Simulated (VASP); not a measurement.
## GaSb: stress against strain

GaSb (zinc blende, F-43m, 28.496 Å³/atom and stress up to 0.14 GPa in the relaxed cell, cube axes along x, y and z) under an equal strain ε along x and y, with z held. PBEsol in VASP (plane waves, PAW), 480 eV, 10×10×10 Γ-centred mesh, Methfessel-Paxton smearing 0.10 eV; ions are relaxed, or left where forces stay under 0.02 eV/Å, within the symmetry of each cell. Stress is positive for a compressed cell.

Here s stands for strain and y for stress xx.

```csv
strain (%),stress xx (GPa)
-3.00,?
-1.50,2.05
-1.00,1.37
-0.50,0.74
0.00,0.14
0.50,-0.43
1.00,-0.98
1.50,-1.51
```

The 7 complete rows are fitted with a straight line, y against s. Means: s 0, y 0.197. About the means, the sum of products is -8.2750 and the sum of squares of s is 7.0000; the slope is their ratio. Least squares gives y = 0.197 - 1.1821·s. Residuals (row less fit): 0.080, -0.009, -0.048, -0.057, -0.036, 0.005, 0.066; standard error 0.060 (degrees of freedom: 5). The slope gives the elastic constants C11 + C12 = 118 ± 2 GPa (± standard error of the fit, which holds the terms cut off).

### Question
What does the fit predict for y at s = -3.00, and how far is the calculated value from it?

### Answer
y = 0.197 - 1.1821 × (-3.0) = 3.743 GPa. The calculation gives 4.28 GPa, 0.537 GPa above the prediction (9.3 % of the range of y in the table). The row lies outside the fitted rows, so this is an extrapolation. From the scatter of the fitted rows alone, a prediction at this place has a standard error of 0.093 GPa, so the miss is 5.8 times that.

A polynomial of degree 2 through the 12 other runs of the series gives 4.24 there, so most of the miss is curvature that the fit leaves out. This level leaves no gap over 0.05 eV at strain 0.00, 0.50 %. Spin-orbit coupling is left out, which can shift these values for the heavy elements here. Rows are the converged runs of the series near zero and its far end, less any whose ions stayed unrelaxed beside relaxed ones; series whose fitted rows scatter by over a few per cent of the range, as at a crossing or softening among them, aren't shown in this form. Most that stay on the fit to the last digits aren't either.
